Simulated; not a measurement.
SnO2 (P4_2/mnm), the program with PBEsol, rigid bands: N_v = 4.73e19 cm⁻³ at 300 K and a hole conductivity mass of 1.97 mₑ along z (a = (4.77, 0.00, 0.00) Å; b = (0.00, 4.77, 0.00) Å; c = (0.00, 0.00, 3.21) Å).

Q: For 1e17 holes per cm³ at 300 K, place the Fermi level, estimate the Seebeck coefficient of a parabolic band with constant τ, and give mobility and conductivity for τ = 10 fs.

A: The level lies k_BT ln(N_v/p) = 0.159 eV above the valence-band maximum. S ≈ +(k_B/e)[ln(N_v/p) + 5/2] = 746 μV/K, against 741 μV/K from the full bands (mean over directions). μ = eτ/m = 8.93 cm²/(V·s) and σ = peμ = 0.143 S/cm. τ is assumed, not computed.

Band transport and this doping are assumed; polarons and phonon drag are left out. Spin-orbit coupling is left out; where it splits the top of the valence band, N_v and the p-type Seebeck coefficient come out somewhat high without it.
